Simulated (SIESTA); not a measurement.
Basis size varied on Cl (Cm, 4 atoms in the cell)

```xyz
4
Lattice="2.2467 -3.1294 0.0000 2.2467 3.1294 0.0000 0.0000 0.0000 8.2848" Properties=species:S:1:pos:R:3 pbc="T T T"
Cl     3.9407     0.0000     7.4814
Cl     2.7994     0.0000     3.2891
Cl     1.6940     0.0000     4.9957
Cl     0.5527     0.0000     0.8533
```

Base method: GGA PBEsol, numerical atomic orbitals DZP, PseudoDojo PBEsol standard norm-conserving potentials (rewritten from UPF to PSML) run with SIESTA.

Base settings: XC.functional = GGA; XC.authors = PBEsol; potentials = PseudoDojo PBEsol standard; PAO.BasisSize = DZP; PAO.EnergyShift = 0.01 Ry; MeshCutoff = 400 Ry; kgrid.MonkhorstPack = 3 3 1; OccupationFunction = FD; ElectronicTemperature = 116.05 K; MaxSCFIterations = 150.

**The setting basis size**

Level: DFT, GGA PBEsol, numerical atomic orbitals from SZ to TZP, PseudoDojo PBEsol standard norm-conserving potentials (rewritten from UPF to PSML).

Moved along: PAO.BasisSize.

The second cell is the first with its lattice scaled by 0.98 at fixed fractional coordinates, so the bonds within the Cl₂ molecules shorten too.

The mesh stays at the base's, so the ladder's end is converged at best in this setting alone.

The sets are ordered by size and need not be nested.

Only quantities that move along the ladder and can be compared are tabulated; the gap is left out on so coarse a mesh.

```tsv
basis (functions)	energy of the compressed cell less the first (meV/atom)	pressure (GPa)	largest difference of a force vector from the last step's (eV/Å)
SZ (16)	116.08	9.04	5.449
DZ (32)	71.40	5.14	3.875
SZP (36)	4.95	-0.47	0.993
DZP (52)	-30.50	-3.66	0.035
TZP (68)	-28.52	-3.51	0.000
```

Coarsest basis (functions) that holds the energy of the compressed cell less the first within 1 meV/atom: not settled: the last two steps still differ by 2.0 meV/atom, over half the tolerance, so the ladder does not show it.

Coarsest basis (functions) that holds the forces within 0.02 eV/Å: not settled: the last two steps still differ by 0.035 eV/Å, over half the tolerance, so the ladder does not show it.

Coarsest basis (functions) that holds the pressure within 0.5 GPa of the last step, with all finer ones: DZP (52); the step before is off by 3.0 GPa.

On the base run: the starting cell has typed, rounded lattice constants, without a prior relaxation at this level. Its lattice was rescaled by up to half a per cent. One atom was moved a little off its site on purpose. Values carry the incompleteness of an atom-centred basis. In the base run, forces exceed 1 eV/Å. The mesh is very coarse (it stands for a supercell whose shortest vector is 8 Å): a converged loop gives no converged values here.

Left out of this page: 2 runs of the series failed or unconverged.
